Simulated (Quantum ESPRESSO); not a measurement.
A user runs Quantum ESPRESSO on CaCu₂O₃ (Pmmn, 12 atoms in the cell) and asks whether the run is sound. The aim is a self-consistent single point with DFT, PBEsol, plane waves, PSlibrary PAW (PBE) pseudopotentials.

Cell that was meant: a = 4.1100 Å, b = 9.8500 Å, c = 3.4700 Å, α = 90.00°, β = 90.00°, γ = 90.00°.

Part of the input:

```fortran
 C = 3.470000000
 nat = 12
 ntyp = 3
 ecutwfc = 28
 ecutrho = 168
 occupations = 'smearing'
 smearing = 'marzari-vanderbilt'
 degauss = 0.019992
```

Log, with long lists cut:

```
     file Ca.pbe-spn-kjpaw_psl.1.0.0.UPF: wavefunction(s)  3S renormalized
   [... lines left out ...]
        k(    1) = (   0.0000000   0.0000000   0.0000000), wk =   0.0500000
        k(    2) = (   0.0000000   0.0000000   0.2368876), wk =   0.1000000
        k(    3) = (   0.0000000   0.0000000   0.4737752), wk =   0.1000000
   [... 15 lines left out ...]

     Dense  grid:    34851 G-vectors     FFT dimensions: (  36,  80,  27)

     Smooth grid:    18963 G-vectors     FFT dimensions: (  30,  64,  24)

     Initial potential from superposition of free atoms

     starting charge      99.9896, renormalised to     100.0000
     Self-consistent Calculation

     iteration #  1     ecut=    28.00 Ry     beta= 0.30

     total energy              =   -1350.98527174 Ry
     estimated scf accuracy    <       3.38999493 Ry

     iteration #  2     ecut=    28.00 Ry     beta= 0.30

     total energy              =   -1351.80033629 Ry
     estimated scf accuracy    <       0.85781417 Ry

     iteration #  3     ecut=    28.00 Ry     beta= 0.30

     total energy              =   -1351.91846416 Ry
     estimated scf accuracy    <       0.06378668 Ry

   [... 9 blocks of this kind left out ...]

     iteration # 13     ecut=    28.00 Ry     beta= 0.30

     total energy              =   -1351.92860846 Ry
     estimated scf accuracy    <          9.6E-10 Ry

     iteration # 14     ecut=    28.00 Ry     beta= 0.30
     End of self-consistent calculation

     the Fermi energy is     8.9367 ev

!    total energy              =   -1351.92860857 Ry
     estimated scf accuracy    <          8.0E-11 Ry
     smearing contrib. (-TS)   =      -0.00269207 Ry
     internal energy E=F+TS    =   -1351.92591650 Ry

     convergence has been achieved in  14 iterations

     Forces acting on atoms (cartesian axes, Ry/au):

     atom    1 type  1   force =     0.00000000    0.00000000   -0.00165613
     atom    2 type  1   force =     0.00000000    0.00000000    0.00165613
     atom    3 type  2   force =     0.00000000    0.01063915    0.00876048
     atom    4 type  2   force =     0.00000000   -0.01063915    0.00876048
   [... lines left out ...]

     Total force =     0.029782     Total SCF correction =     0.000021

          total   stress  (Ry/bohr**3)                   (kbar)     P=     -656.16
  -0.00440863   0.00000000   0.00000000         -648.53        0.00        0.00
   0.00000000  -0.00447783   0.00000000            0.00     -658.71        0.00
   0.00000000   0.00000000  -0.00449492            0.00        0.00     -661.23

   JOB DONE.
```

Task: Is this run sound? If not, what is wrong?

Result: The run is not sound. The fault is an energy in the wrong unit. A bare number is read in the key's own unit, and eV, Ry (13.6 eV) and Ha (27.2 eV) lie far apart, so the setting ends up far from the one that was meant. To fix it, convert the value to the unit that the key expects. The run converged in 14 iterations without an error; against the sound input the free energy rises by 926 meV/atom, the pressure goes from -0.63 to -65.62 GPa and the largest force goes from 0.342 to 0.354 eV/Å.

The sound input it was made from differs as follows (other fixes are possible):
```diff
- ecutwfc = 28
- ecutrho = 168
+ ecutwfc = 55
+ ecutrho = 330
```

With that input, the run converged in 16 iterations: free energy E − TS -18405.0404 eV; Fermi level (on the code's own zero) 8.98 eV; pressure -0.63 GPa; largest force (vector length) 0.342 eV/Å (DFT, PBEsol, plane waves, PSlibrary PAW (PBE) pseudopotentials).

On the sound input: the starting cell comes from a database of published, mostly measured structures (it also holds non-ambient and calculated ones), without a prior relaxation at this level. Spin polarisation is off, so a magnetic state, if there is one, cannot be reached. The run gives no clean gap (levels at the Fermi energy touch, overlap or are partly filled at this smearing), which alone does not show that the compound is a metal. Without a gap this mesh is coarse (it stands for a supercell whose shortest vector is 16 Å).
